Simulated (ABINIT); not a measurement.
ABINIT run on TiB2 (P6mm, 3 atoms in the cell): self-consistent single point.

Method of the run: PBE, norm-conserving pseudopotentials (PseudoDojo nc-sr-05 PBE standard) (plane waves; ABINIT).

```xyz
3
Lattice="1.5074 -2.6109 0.0000 1.5074 2.6109 0.0000 0.0000 0.0000 3.2138" Properties=species:S:1:pos:R:3 pbc="T T T"
Ti     0.0000     0.0000     0.0500
B      1.5074     0.8703     1.6069
B      1.5074    -0.8703     1.6069
```

Reference input (self-consistent single point, DFT, PBE, plane waves, norm-conserving pseudopotentials (PseudoDojo nc-sr-05 PBE standard)): pseudos = [Ti.upf, B.upf]; ecut = 42 Ha; ixc = 11; occopt = 3; tsmear = 0.00367493 Ha; ngkpt = 6 6 5; nshiftk = 1; shiftk = 0 0 0; potentials = PseudoDojo nc-sr-05 PBE standard; nband = 14; kptopt = 1; nstep = 80. This run's input differs from it in these lines:

```diff
@@ -20,3 +20,3 @@
 tsmear 0.00367493
-nband 14
+nband 9
 kptopt 1
```

The program printed (abridged):

```
 Calling pw_orthon to orthonormalize bands.
 Calling pw_orthon to orthonormalize bands.
 Calling pw_orthon to orthonormalize bands.
 Calling pw_orthon to orthonormalize bands.
 Calling pw_orthon to orthonormalize bands.
   [... 13 lines left out ...]
 Calling pw_orthon to orthonormalize bands.
 Calling pw_orthon to orthonormalize bands.
 Calling pw_orthon to orthonormalize bands.
 Calling pw_orthon to orthonormalize bands.

 newocc:
  The calling routine gives nelect=   0.18000000D+02
  The lowest bound is  -0.16669941D+01, with nelect=  0.00000000D+00
  The highest bound is   0.64524817D+00, with nelect=  0.18000000D+02

--- !BUG
src_file: m_occ.F90
src_line: 643
mpi_rank: 0
message: |

     newocc:
      The calling routine gives nelect=   0.18000000D+02
      The lowest bound is  -0.16669941D+01, with nelect=  0.00000000D+00
      The highest bound is   0.64524817D+00, with nelect=  0.18000000D+02
...

  Action: contact ABINIT group (please attach the output of `abinit -b`)

 abinit_abort: decision taken to exit. Check above messages for more info
Abort(13) on node 0 (rank 0 in comm 0): application called MPI_Abort(MPI_COMM_WORLD, 13) - process 0

--- !BUG
src_file: m_occ.F90
src_line: 643
mpi_rank: 0
message: |

     newocc:
      The calling routine gives nelect=   0.18000000D+02
      The lowest bound is  -0.16669941D+01, with nelect=  0.00000000D+00
      The highest bound is   0.64524817D+00, with nelect=  0.18000000D+02
...

  Action: contact ABINIT group (please attach the output of `abinit -b`)
```

The program stopped within the first SCF iteration, before it printed a total energy. Nine bands hold exactly the 18 electrons, which leaves no empty states for the Fermi-Dirac smearing (occopt = 3), so no Fermi level could be found. The fault lies in the input's nband, though the message is headed BUG.

The starting cell has typed, rounded lattice constants, without a prior relaxation at this level. Its lattice was rescaled by up to half a per cent. One atom was moved a little off its site on purpose.
